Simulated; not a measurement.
## Worked sum: energy of the free Sb(0001) layer (cell A) over Sb (R-3m)

Consider the energy of the free Sb(0001) layer (cell A) over Sb (R-3m). Reaction: 2 Sb (R-3m) → cell A. Negative: the products are lower in energy. The value is per atom of the right-hand side.

A: a layer of Sb (R-3m), 2 atoms, hexagonal cell of 4.32 Å (16.2 Å²), symmetry P-3m1 within 0.02 Å, 1.6 Å thick under 16 Å of vacuum, in-plane vectors held at the crystal's; planes from bottom to top: Sb × 2; all atoms within 0.5 Å of the crystal's sites, in a cell too small to show a reconstruction; spin state with PBE: run without spin.

Setting: static, neutral cells (PAW) whose structures rest at the PBE+D3(BJ) level. The program runs with its PAW set soft_1. Other levels take these structures. The lattices are those relaxed with PBE+D3(BJ), so at other levels the solids can be strained, which adds to the spread. Space groups of crystals are read within 0.01 Å. Spin-orbit coupling is left out.

Total energies of the cells in eV, at zero smearing width. They compare only within one column; the weights balance every element.

```
cell               atoms  weight    PBE+D3(BJ)           LDA
-----------------  -----  ------  ------------  ------------
A: Sb(0001) layer      2      +1  -12969.33153  -12671.07571
Sb (R-3m)              2      −1  -12970.08071  -12671.76810
```

PBE+D3(BJ): (-12969.33153) − (-12970.08071) = 0.749 eV; dividing by 2 atoms gives 375 meV/atom.

LDA: (-12671.07571) − (-12671.76810) = 0.692 eV; dividing by 2 atoms gives 346 meV/atom.
